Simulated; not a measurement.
Starting structure for Cl on the 1x1 (100) surface of rock-salt TiC (cut with top plane C + Ti), one in a 1x1 cell, started at the site 'top Ti'.

```xyz
9
Lattice="3.0639 0.0000 0.0000 0.0000 3.0639 0.0000 0.0000 0.0000 25.5000" Properties=species:S:1:pos:R:3 pbc="T T T"
C      0.0000     0.0000     9.4610
Ti     1.5320     1.5320     9.5815
C      1.5320     1.5320    11.6665
Ti     0.0000     0.0000    11.6842
C      0.0000     0.0000    13.8335
Ti     1.5320     1.5320    13.8158
C      1.5320     1.5320    16.0390
Ti     0.0000     0.0000    15.9185
Cl     3.0639     0.0000    18.5990
```

The numbers are results of PBE (plane waves to 420 eV, PAW), not measurements.

Slab: 9 atoms, 6.6 Å thick at the start under the adsorbate (thin: gaps and levels are the slab's own); k 10x10x1, smearing 0.1 eV, dipole-corrected; 4 atoms held, the rest relaxed; held to the start's symmetry, so lower structures may exist; no spin, no spin-orbit, no U, no dispersion correction. Held atoms (counted from 1): 1, 2, 3, 4.

Task: Which atoms move most when this structure relaxes, how far, and what energy is gained?

Result: the energy falls by 0.30 eV. At the end it is bonded to Ti. In PBE it is, or lies within 0.03 eV of, the lowest of the starts that converged. Moves over a fifth of the largest (Å, atoms counted from 1):

| atom | Δx | Δy | Δz |
|---|---|---|---|
| Cl9 | 0.00 | 0.00 | -0.19 |
| Ti8 | 0.00 | 0.00 | 0.17 |
| C7 | 0.00 | 0.00 | -0.08 |

Path of the relaxation:

| step | E − E_final (eV) | largest force component (eV/Å) |
|---|---|---|
| 1 | 0.300 | 2.046 |
| 2 | 0.115 | 1.020 |
| 3 | 0.029 | 0.635 |
| 4 | 0.003 | 0.223 |
| 5 | 0.000 | 0.013 |
| 6 | 0.000 | 0.013 |
